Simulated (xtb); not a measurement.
xtb 6.7.1, GFN1-xTB: ethylene glycol triplet (OCCO), charge 0, multiplicity 3, 10 atoms. The geometry is a generated start, not checked to be a minimum at this level.

| Item | Value |
|---|---|
| method | GFN1-xTB |
| --acc | 1 (default) |
| --etemp (K) | 300 (default) |
| detailed input (--input) | none: ANC optimiser, Lindh (1995) Hessian, microcycle=20, maxdispl=1.0, hlow=0.01 (default) |
| basis functions | 28 |
| valence electrons | 26 |

```xyz
10

O      1.2996    -0.6966     0.1641
C      0.5516     0.4800    -0.0761
C     -0.8939     0.0555    -0.3371
O     -1.4500    -0.5973     0.7738
H      2.2162    -0.4595     0.3354
H      0.5864     1.1415     0.8004
H      0.9394     1.0226    -0.9488
H     -1.5113     0.9351    -0.5279
H     -0.9163    -0.5993    -1.2201
H     -0.8216    -1.2821     1.0363
```

Charge 0 and multiplicity 3 are set for this test and not shown to be the ground state. GFN-xTB has no spin term: --uhf 2 sets the occupations alone.

The structure is relaxed from this start with --opt LEVEL for the levels crude, sloppy, loose, lax, normal, tight, vtight, extreme, once each. Up to the end of the extreme run atoms move by at most 0.64 Å along an axis.

Task: Which level is enough to come within 1 meV of the tightest end point?

Result: loose: 16 cycles against 27, ending 0.73 meV above.

| level | cycles | energy above the extreme run (meV) | gradient norm (eV/Å) |
|---|---|---|---|
| crude | 13 | 6.8 | 0.41 |
| sloppy | 15 | 1.4 | 0.17 |
| loose | 16 | 0.73 | 0.14 |
| lax | 17 | 0.44 | 0.11 |
| normal | 20 | 0.060 | 0.030 |
| tight | 21 | 0.050 | 0.020 |
| vtight | 27 | under 0.01 | 0.0023 |
| extreme | 27 | — | 0.0023 |
